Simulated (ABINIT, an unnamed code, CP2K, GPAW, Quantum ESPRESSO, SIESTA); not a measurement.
# SnSeS (P3m1, 3 atoms in the cell) computed with different codes at matched settings

Self-consistent single point.

```yaml
crystal:
  lattice:
    - [3.82713, 0.00000, 0.00000]
    - [-1.91357, 3.31439, 0.00000]
    - [0.00000, 0.00000, 6.47731]
  atoms:
    - { symbol: Sn, position: [0.33333, 0.66667, 0.00765] }
    - { symbol: Se, position: [0.00000, 0.00000, 0.75771] }
    - { symbol: S, position: [0.66667, 0.33333, 0.23464] }
```

Shared settings, as the unnamed code writes them: kpoints.mp_grid.grid = 8 8 4; scf.occupations.method = fixed. Potentials and cutoffs stand in the table.

| code | model | pressure (GPa) | largest force (eV/Å) | gap on the mesh (eV) | cutoff |
|---|---|---|---|---|---|
| SIESTA | GGA PBEsol, numerical atomic orbitals DZP, PseudoDojo PBEsol standard norm-conserving potentials (rewritten from UPF to PSML) | -2.51 | 0.276 | 0.877 | grid 400 Ry |
| ABINIT | PBEsol, PAW (JTH v2.0 PBE PAW, files made for PBE) | -3.75 | 0.423 | 0.827 | 571 eV |
| unnamed code | PBEsol, PAW files made with PBE | -3.76 | 0.426 | 0.835 | default |
| GPAW | PBEsol, GPAW PAW datasets PBEsol (made by gpaw-setup) | -3.95 | 0.439 | 0.844 | 600 eV |
| Quantum ESPRESSO | PBEsol, SSSP 1.1.2 efficiency (PBE) pseudopotentials | -3.61 | 0.396 | 0.825 | 40 Ry |
| CP2K | PBEsol, GPW, DZVP-MOLOPT-SR-GTH basis, GTH-PBE potentials (GTH_POTENTIALS) | -1.23 | 0.062 | 0.850 | grid 400 Ry |

Size of the force on each atom (eV/Å): Sizes of forces hide their directions.

```json
[
 {"code": "SIESTA", "Sn1": "0.276", "Se2": "0.234", "S3": "0.041"},
 {"code": "ABINIT", "Sn1": "0.044", "Se2": "0.423", "S3": "0.379"},
 {"code": "unnamed code", "Sn1": "0.049", "Se2": "0.426", "S3": "0.377"},
 {"code": "GPAW", "Sn1": "0.049", "Se2": "0.439", "S3": "0.394"},
 {"code": "Quantum ESPRESSO", "Sn1": "0.046", "Se2": "0.396", "S3": "0.350"},
 {"code": "CP2K", "Sn1": "0.062", "Se2": "0.038", "S3": "0.024"}
]
```

Gaps are read on the mesh.

The spread over the programs that give each value: pressure within 2.72 GPa; largest force within 0.377 eV/Å; gap on the mesh within 0.052 eV.

SIESTA and CP2K use small atom-centred bases, whose incompleteness enters pressures, forces and empty levels differently from a plane-wave cutoff. The unnamed code's pressure is given at a fixed set of plane waves, as the other plane-wave codes print theirs. In the pressure, SIESTA (by 1.25) and CP2K (by 2.53) lie more than 1 GPa from the median of the plane-wave programs. In the force vectors, SIESTA (by 0.659) and CP2K (by 0.402) lie more than 0.08 eV/Å from the median of the plane-wave programs.

The starting cell comes from a database of computed structures (which also holds hypothetical and non-ambient phases and stackings), without a prior relaxation at this level. Its lattice was rescaled by a random factor within 2.5 % of one.

Left out of this page: FLEUR (with a known weakness of the program).

Keys are those of the unnamed code.
